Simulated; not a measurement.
## MoS2, thickness series

Take MoS2 in the 3R-MoS2 type structure (space group R3m, No. 160; a = 3.116 Å, c = 17.356 Å (hexagonal axes); layered, stacked along the Cartesian z axis) as the base.

Free-standing slabs (3 atom(s) a layer) normal to the stacking axis with 15 Å of vacuum; in-plane cell relaxed.

Method: DFT with PBEsol-D3(BJ), PAW potentials and a 420 eV plane-wave cutoff, no spin-orbit coupling.

Candidates:
(a) 1 layer
(b) 2 layers
(c) 3 layers

Q: How thick is each relaxed slab, measured between its outermost nuclei?

A: (a) 1 layer (3.13 Å), (b) 2 layers (8.94 Å), (c) 3 layers (14.73 Å)

Stability against distortions was not tested.
